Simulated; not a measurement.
A relaxed cell of amorphous In$_{10}$Ga$_{10}$Zn$_{10}$O$_{40}$ (5.82 g/cm³) is scaled in volume and its atoms relax again. These are PBE, scalar-relativistic without spin-orbit coupling (plane waves to 420 eV, PAW) values and carry that method's errors. Sampling: the zone centre alone; Fermi-Dirac width 0.02 eV; no spin polarisation.

The cell was made by melting and quenching with the CHGNet potential and then relaxed with DFT. O atoms were pushed apart under 1.9 Å during the dynamics, to hinder bonds among them. The hot cell started wider than the set density and was brought back towards it in steps. It is the lowest in DFT energy of 2 quenches. It is a model cell: composition and starting density were chosen by hand, and all elements were melted together. No dispersion term was used. A short ab initio anneal came between quench and relaxation. Its density started from a set value of 5.82 and ended at 5.82 g/cm³. The quench (nominally 84 K/ps over its main leg) was far faster than any real one, so the model tends to hold more defects than a real film. A cell of this size samples the disorder only roughly. The volume was held where the preparation left it, at a PBE pressure of 1.7 GPa. Stress components on the final sampling reach 3.4 GPa.

Neighbours within In-In 3.12 Å, In-Ga 2.90 Å, In-Zn 2.90 Å, In-O 2.82 Å, Ga-Ga 2.68 Å, Ga-Zn 2.68 Å, Ga-O 2.20 Å, Zn-Zn 2.68 Å, Zn-O 2.54 Å, O-O 1.58 Å count as bonded. Two cations that share two anions don't count as bonded, nor two that share one unless they lie closer than In-In 3.04 Å, In-Ga 2.82 Å, In-Zn 2.82 Å, Ga-Ga 2.61 Å, Ga-Zn 2.61 Å, Zn-Zn 2.61 Å.

Unscaled, the mean coordination (metal atoms count anions alone where O, N, F or Cl are present) is In 5.60, Ga 4.10, Zn 4.10, O 3.45.

### Question
Give density, energy change, pressure and coordination after the volume is changed by -3 % and by +6 %.

### Answer

| volume change | density (g/cm3) | energy change (meV/atom) | pressure (GPa) | coordination In | coordination Ga | coordination Zn | coordination O |
|---|---|---|---|---|---|---|---|
| -3 % | 6.00 | +5 | 3.4 | 5.60 | 4.20 | 4.10 | 3.48 |
| +6 % | 5.49 | +0 | -2.1 | 5.40 | 4.10 | 4.00 | 3.38 |
